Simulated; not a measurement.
## What biaxial strain −0.66 %, plane normal [001], relaxed out of plane does to TaC

Take TaC in the rock salt structure (space group Fm-3m, No. 225; a = 4.463 Å; relaxed with 0.1 eV smearing) as the base. Axes: x, y, z lie along the cube axes.

Now apply this change: compressive biaxial strain of 0.66 % in the plane normal to [001], as in epitaxy on a mismatched substrate; the out-of-plane cell vector and the atoms relax.

Method: Kohn–Sham DFT with the r2SCAN functional, run with PAW and 500 eV plane waves, no spin-orbit coupling, earlier PAW set. k-mesh 22×22×22 (Γ-centred); smearing 0.1 eV (Fermi–Dirac).

- Space group: I4/mmm (No. 139) (base Fm-3m (No. 225))
- Shortest interatomic distance: 2.217 Å (base 2.231 Å)
- Energy relative to the base (free energy F): +2.6 meV/atom
- Band gap: zero (base zero)
- Out-of-plane strain: +0.23 %
- Mean in-plane stress (compression positive): +5.8 GPa

No phonon test of stability was made. All final runs are without spin polarisation. An odd electron count without spin: TaC.
